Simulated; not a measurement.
The parent structure is Mg2Sn (space group Fm-3m, No. 225; a = 6.8176 Å; relaxed with 0.1 eV smearing). Axes: x, y, z lie along the cube axes.

Level of theory: PBE/PAW, no SOC, earlier PAW set.

A first run, uniaxial strain ε_xx = +1.58 %, gives secant values C11 ≈ 67 GPa and C12 ≈ 24 GPa from its stress. A second run applies biaxial strain −2.47 %, plane normal [001], relaxed out of plane.

Task: What does linear elasticity predict for −ε⊥/ε∥ in the second run, and what does the run give?

Result: Linear elasticity: 2 C12/C11 = 0.72. The run gives 0.73; any difference comes from nonlinear terms at these strains and numerical noise.

Whether these cells are dynamically stable was not tested.
